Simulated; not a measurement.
Surface: Si(100) 2x1 dimer surface, one row of 4 dimers, 5 layers, bottom layer H-capped and fixed, every top atom capped by H; cell 7.7 x 15.3 Å; two neighbouring H replaced by OH; about 5 Å thick over the host's atoms, 24 atoms held; the lower dihydride is canted and the layers over it are shifted sideways by a few tenths of an Å, alike in all states. Calculation: PBE-D3(BJ) (plane waves to 420 eV, PAW). k mesh 2 x 1 x 1. The slab states were run without spin polarisation. No Hubbard U. A thicker slab, a larger cell or a denser mesh can move such energies by a tenth of an eV or more. Energies are static: no zero-point or thermal part. Each state was relaxed from one prepared geometry.

One TiCl4 a cell is brought to Si(100)-2x1:H with two OH. Relaxed result near the molecule:

```
atom    x (Å)   y (Å)   z (Å)
------  -----  ------  ------
H(30)   8.812   4.438   9.013
H(31)   4.588   4.418   9.017
H(60)   8.809  12.164   9.022
H(61)   4.575  12.188   9.021
O(62)   4.276   8.295   9.207
H(63)   3.352   8.270   9.598
H(65)   8.589   7.805   9.684
Ti(a0)  5.847   8.340  10.640
Cl(a1)  4.155   8.352  12.085
Cl(a2)  6.533  10.230   9.710
Cl(a3)  6.620   6.554   9.469
Cl(a4)  7.458   8.190  12.174
```

### Question
What is the adsorption energy against the free TiCl4 and the slab before, and how much of it is dispersion?

### Answer
-0.88 eV (negative: bound); the D3 term gives -0.80 eV of it. Bonds to the surface: O(62)-Ti(a0) 2.13 Å.
